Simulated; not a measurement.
Step 5 of the relaxation of H interstitial in 4H silicon carbide, charge +1: positions (Å) and forces (eV/Å). Calculation: PBE, PAW (plane waves to 420 eV). 2×2×2 shifted k-points, no spin polarisation. The relaxation began from host sites, with small random moves. Other starts of this defect can end lower.

```
97
Lattice="9.2823 0.0000 0.0000 0.0000 10.7182 0.0000 0.0000 0.0000 10.1293" Properties=species:S:1:pos:R:3:forces:R:3 pbc="T T T"
Si    -0.0035    -0.0047     5.0485   -0.0211    0.0031   -0.0438
Si    -0.0481    -0.0611    10.1574   -0.4906   -0.1529    0.0343
Si    -0.0060     1.7853     2.5292   -0.0923    0.0204    0.0396
Si     0.0015     3.5799     7.5605   -0.1406   -0.1493    0.1067
Si     1.5432     0.8896     7.5226    0.0243    0.0260   -0.0923
Si     1.5481     2.6825     5.0453   -0.0102   -0.0010    0.0112
Si     1.6082     2.7494    10.1784    0.0584    0.8538    0.2355
Si     1.5487     4.4783     2.5363   -0.0390    0.0650    0.0158
C     -0.0043    -0.0077     1.9022    0.0060    0.0695   -0.0459
C      0.0004    -0.0069     6.9455   -0.1983    0.0309    0.0744
C     -0.0021     1.7849     4.4304    0.0266    0.0013   -0.0584
C      0.0056     3.5216     9.4762   -0.0651    0.5340    0.3689
C      1.4284     0.9662     9.4596   -0.3266    0.0152   -0.2626
C      1.5473     2.6861     1.9120    0.0857   -0.1333   -0.0931
C      1.5487     2.6799     6.9453    0.0234    0.0300   -0.0315
C      1.5467     4.4689     4.4324   -0.0121   -0.0054   -0.0094
Si    -0.0024     5.3615     5.0545   -0.0176   -0.0279    0.0173
Si    -0.0022     5.3580    10.1232   -0.0450   -0.2401   -0.0766
Si    -0.0035     7.1429     2.5255    0.0054   -0.0299    0.0066
Si    -0.0076     8.9253     7.5825    0.1083    0.0014   -0.0045
Si     1.5496     6.2530     7.5867   -0.0943   -0.0752    0.0171
Si     1.5457     8.0356     5.0565   -0.0052   -0.0208   -0.0126
Si     1.5398     8.0293    10.1286    0.0062   -0.0794   -0.0472
Si     1.5432     9.8180     2.5314   -0.0103   -0.0627    0.0218
C     -0.0020     5.3511     1.8872    0.0145    0.0519    0.0374
C     -0.0045     5.3594     6.9548    0.1041    0.0860   -0.0189
C     -0.0012     7.1436     4.4285   -0.0173    0.0335    0.0013
C     -0.0037     8.9172     9.4910   -0.0291   -0.0289    0.0039
C      1.5434     6.2418     9.4939    0.0462    0.0905   -0.0079
C      1.5450     8.0359     1.8915   -0.0220    0.0238    0.0116
C      1.5441     8.0362     6.9564   -0.0159    0.0391   -0.0102
C      1.5472     9.8228     4.4291   -0.0116    0.0046    0.0057
Si     3.0943    -0.0028     5.0511   -0.0282    0.0382   -0.0165
Si     3.0824     0.0010    10.1255    0.2948    0.0264    0.1758
Si     3.1011     1.7873     2.5361   -0.0286    0.0639    0.0197
Si     3.0948     3.5724     7.5838    0.0306    0.0946   -0.0892
Si     4.6397     0.8978     7.5842    0.0121   -0.0510   -0.0513
Si     4.6413     2.6818     5.0580    0.0051   -0.0151    0.0018
Si     4.6448     2.6831    10.1300    0.0429    0.0257   -0.0107
Si     4.6401     4.4692     2.5324    0.0184   -0.0203   -0.0182
C      3.0772     0.0086     1.8815   -0.0744    0.0224   -0.0814
C      3.0935    -0.0002     6.9547    0.0282   -0.0556    0.0539
C      3.0950     1.7852     4.4313    0.0039   -0.0237   -0.0054
C      3.1123     3.5905     9.4922    0.0069   -0.1678   -0.0076
C      4.6188     0.8998     9.4895   -0.2348   -0.0207    0.0361
C      4.6389     2.6806     1.8934   -0.0083    0.0031    0.0048
C      4.6392     2.6789     6.9579    0.0351    0.0332   -0.0032
C      4.6395     4.4653     4.4327   -0.0046    0.0024    0.0025
Si     3.0943     5.3605     5.0582    0.0183   -0.0002    0.0062
Si     3.0988     5.3722    10.1287   -0.0090    0.1272    0.0114
Si     3.0925     7.1469     2.5297    0.0112   -0.0080    0.0103
Si     3.0901     8.9272     7.5828   -0.0108    0.0264   -0.0338
Si     4.6397     6.2535     7.5890    0.0070    0.0012   -0.0221
Si     4.6384     8.0372     5.0554    0.0153    0.0101    0.0032
Si     4.6367     8.0460    10.1258    0.0592    0.0487    0.0099
Si     4.6375     9.8245     2.5199    0.0292   -0.0031    0.0152
C      3.0945     5.3610     1.8948   -0.0059   -0.0056   -0.0287
C      3.0931     5.3599     6.9565    0.0051   -0.0525    0.0203
C      3.0935     7.1452     4.4318   -0.0278    0.0020   -0.0188
C      3.0739     8.9470     9.4907   -0.1443    0.1108   -0.0252
C      4.6383     6.2637     9.4945   -0.0616   -0.0088   -0.0076
C      4.6365     8.0420     1.8912   -0.0177   -0.0093   -0.0124
C      4.6392     8.0401     6.9556   -0.0364   -0.0085    0.0032
C      4.6376     9.8266     4.4257   -0.0444   -0.0268   -0.0327
Si     6.1838    -0.0016     5.0516    0.0208    0.0367    0.0919
Si     6.1749    -0.0075    10.1214   -0.0495   -0.0017    0.0596
Si     6.1807     1.7839     2.5338    0.0477    0.0206   -0.0368
Si     6.1909     3.5734     7.5864   -0.1109    0.0374    0.0275
Si     7.7219     0.8917     7.5755    0.1455   -0.0039    0.0671
Si     7.7316     2.6811     5.0522   -0.0183   -0.0085   -0.0353
Si     7.6923     2.6812    10.1513    0.3458   -0.0101   -0.3022
Si     7.7308     4.4713     2.5323   -0.0054   -0.0529   -0.0475
C      6.1851     0.0012     1.8893   -0.0709   -0.0097   -0.0124
C      6.1851    -0.0053     6.9581   -0.1062    0.0538   -0.1114
C      6.1860     1.7854     4.4312   -0.0244   -0.0094    0.0144
C      6.1809     3.5773     9.4970   -0.0337    0.0078   -0.0730
C      7.7229     0.8936     9.4959   -0.0915   -0.1486    0.0431
C      7.7286     2.6804     1.8970    0.0091   -0.0138    0.1462
C      7.7281     2.6792     6.9471    0.1369   -0.0104    0.0911
C      7.7334     4.4667     4.4302    0.0053    0.0068    0.0224
Si     6.1858     5.3586     5.0583    0.0011    0.0136    0.0069
Si     6.1805     5.3643    10.1276    0.0583    0.0095   -0.0063
Si     6.1835     7.1446     2.5301    0.0035    0.0022   -0.0262
Si     6.1848     8.9293     7.5873    0.0275   -0.0337    0.0264
Si     7.7306     6.2495     7.5871    0.0104    0.0164    0.0155
Si     7.7316     8.0353     5.0562    0.0223   -0.0127    0.0109
Si     7.7255     8.0255    10.1268   -0.0143   -0.0187   -0.0417
Si     7.7233     9.8175     2.5331   -0.0096   -0.0348   -0.0181
C      6.1852     5.3599     1.8936   -0.0238    0.0116   -0.0028
C      6.1858     5.3587     6.9579   -0.0161   -0.0076   -0.0138
C      6.1854     7.1448     4.4313   -0.0179    0.0008    0.0102
C      6.1859     8.9315     9.4928   -0.0604   -0.0440    0.0107
C      7.7345     6.2388     9.4918   -0.0331    0.0796    0.0297
C      7.7320     8.0344     1.8921   -0.0198    0.0278   -0.0017
C      7.7337     8.0372     6.9567   -0.0703   -0.0300   -0.0274
C      7.7303     9.8223     4.4306    0.0053   -0.0010   -0.0026
H      0.4235     1.7437     9.3449    1.2062   -1.0050   -0.0179
```

The cell's energy here lies 0.32 eV above the relaxed end, reached after 11 steps.
